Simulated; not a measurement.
```xyz
42
Lattice="3.4406 0.0000 0.0000 -1.7203 2.9797 0.0000 0.0000 0.0000 59.4478" Properties=species:S:1:pos:R:3 pbc="T T T"
Be     0.0000     0.0000     0.0078
S      0.0000     0.0000     2.1279
Be     0.0000     3.9729     2.8358
S      0.0000     3.9729     4.9459
Be     0.0000     1.9865     5.6566
S      0.0000     1.9865     7.7778
Be     0.0000     3.9729     8.4908
S      0.0000     3.9729    10.6109
Be     0.0000     1.9865    11.3240
S      0.0000     1.9865    13.4442
Be     0.0000     3.9729    14.1573
S      0.0000     3.9729    16.2774
Be     0.0000     1.9865    16.9905
S      0.0000     1.9865    19.1107
Be     0.0000     3.9729    19.8238
S      0.0000     3.9729    21.9438
Be     0.0000     1.9865    22.6517
S      0.0000     1.9865    24.7618
Be     0.0000     0.0000    25.4725
S      0.0000     0.0000    27.5937
Be     0.0000     1.9865    28.3067
S      0.0000     1.9865    30.4268
Be     0.0000     0.0000    31.1399
S      0.0000     0.0000    33.2601
Be     0.0000     1.9865    33.9732
S      0.0000     1.9865    36.0933
Be     0.0000     0.0000    36.8065
S      0.0000     0.0000    38.9266
Be     0.0000     1.9865    39.6397
S      0.0000     1.9865    41.7597
Be     0.0000     0.0000    42.4676
S      0.0000     0.0000    44.5777
Be     0.0000     3.9729    45.2884
S      0.0000     3.9729    47.4097
Be     0.0000     0.0000    48.1226
S      0.0000     0.0000    50.2428
Be     0.0000     3.9729    50.9558
S      0.0000     3.9729    53.0760
Be     0.0000     0.0000    53.7891
S      0.0000     0.0000    55.9093
Be     0.0000     3.9729    56.6224
S      0.0000     3.9729    58.7425
```

Calculation: PBE (plane waves to 420 eV, PAW). Spin–orbit coupling is left out; PBE gaps are too small against experiment. Its k-point mesh 9×9×1, Fermi–Dirac width 0.01 eV.

Task: Which polytype is this, and how does it compare with the cubic form?

Result: BeS 21R (hchhhhh), stacking ACBCBCBCBABABABACACAC, hexagonality 86 %, space group R3m (a stacking that need not occur in nature); +5.3 meV/atom against 3C, layer spacing over a = 0.8228 (ideal 0.8165).
